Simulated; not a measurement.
**ZnO: O interstitial (started 1.98 Å from the nearest host atom), symmetric start**

Start from an 8-atom supercell of ZnO in the wurtzite structure (space group P6_3mc, No. 186; a = 3.231 Å, c = 5.216 Å) at its relaxed geometry.

Now apply this change: one O atom is added in an open site, starting 1.98 Å from the nearest host atom, atoms relaxed at fixed cell.

The values are results of PBEsol, spin-orbit coupling left out, earlier PAW set, not measurements. k-mesh 5×7×5 (Γ-centred); smearing 0.01 eV (Fermi–Dirac).

| quantity | base | changed | shift |
|---|---|---|---|
| pressure | 0.0 GPa | 9.5 GPa | +9.5 GPa |
| largest displacement of a host atom from its site in the perfect cell, the atoms' common (median) shift taken out | – | 0.34 Å | – |
| final site of the added atom | – | 5 Zn at 1.92–2.50 Å | – |

Final structure:

```
Zn4O5
1.0
    4.84626    -2.79799     0.00000
    1.61542     2.79799     0.00000
    0.00000     0.00000     5.21584
Zn O
4 5
Direct
  0.16571   0.50000   0.02840
  0.66648   0.00000   0.96538
  0.83246   0.50000   0.47643
  0.31783   0.00000   0.49979
  0.19642   0.50000   0.66198
  0.64514   0.00000   0.59533
  0.81435   0.50000   0.05712
  0.35755   0.00000   0.11456
  0.00405   0.00000   0.35179
```

The magnetic state is the one reached from the starting moments; perfect ZnO is non-magnetic. The cell is small, so the values are those of an ordered compound at a high defect concentration; dilute-limit values will differ. The mesh was chosen for an insulator and is coarse for the gapless case. The defect started on the symmetric site and kept its symmetry, so it may sit on a saddle. The defect cell is spin-polarised and ends with 2.0 μB.
